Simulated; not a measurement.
Consider a 24-atom cell of (Zr,Ti)O2 started in the polar orthorhombic (Pca2_1) structure, site fractions Zr 0.750, Ti 0.250, short-range order 0.00 among the nearest mixed sites of the first mixed sublattice (0 is random, a negative value favours unlike neighbours), space group Pc at the end, its cell sheared by up to 8° against the end member's. Its start:

```
CELL_PARAMETERS angstrom
      5.39310     0.00000     0.15004
      0.00000    10.11928     0.00000
      0.14544     0.00000     5.09761
ATOMIC_POSITIONS crystal
  Ti 0.55494 0.38065 0.27160
  Zr 0.53549 0.87473 0.28037
  Zr 0.95499 0.36103 0.74445
  Zr 0.97561 0.86478 0.77216
  Zr 0.45499 0.13897 0.74445
  Zr 0.47560 0.63522 0.77216
  Ti 0.05494 0.11935 0.27160
  Zr 0.03549 0.62527 0.28037
  O  0.87947 0.46392 0.11894
  O  0.88191 0.97898 0.12969
  O  0.64974 0.47402 0.59112
  O  0.64014 0.96519 0.63809
  O  0.14974 0.02598 0.59112
  O  0.14014 0.53481 0.63809
  O  0.37947 0.03608 0.11894
  O  0.38191 0.52102 0.12969
  O  0.29559 0.27440 0.46960
  O  0.28128 0.76530 0.52515
  O  0.12428 0.22224 0.96728
  O  0.22658 0.76457 0.02753
  O  0.62428 0.27776 0.96728
  O  0.72658 0.73543 0.02753
  O  0.79559 0.22560 0.46960
  O  0.78128 0.73470 0.52515
```

Methods: PBE (plane waves to 420 eV, PAW); HSE06 (plane waves to 420 eV, PAW). Geometries and values that name no level are of the first. Scalar-relativistic, without spin–orbit coupling; the runs are not spin-polarised; PBE gaps are too small against experiment. Its k-point mesh 4×2×4, Fermi–Dirac width 0.01 eV. HSE06 ran on meshes of its own (3×2×3); its edges and gaps are taken over the mesh and over extra points off it, mostly where PBE has its edges.

Predict the alloy's volume, bond lengths and gap.


```
Quantity                                                                                                                                                                                                                             Value
--------------------------------------------------------  --------------------------------------------------------------------------------------------------------------------------------------------------------------------------------
volume per atom                                                                                                                                                                                                                   11.69 Å³
O–Zr bonds (within 1.22 times the sum of covalent radii)                                                                                                                                      2.174 Å on average, from 2.034 to 2.378 (42)
O–Ti bonds (within 1.22 times the sum of covalent radii)                                                                                                                                      2.050 Å on average, from 1.831 to 2.571 (12)
check of the structure type                               not passed: over a tenth of the atoms count other neighbours than the ideal type within 1.2 times their shortest bond (scaled by covalent radii), so no mixing enthalpy is given
PBE gap over the mesh and listed points off it                                                                                                                                                                                     3.23 eV
HSE06 gap (3×2×3 mesh)                                                                                                                                                                                                             4.88 eV
```
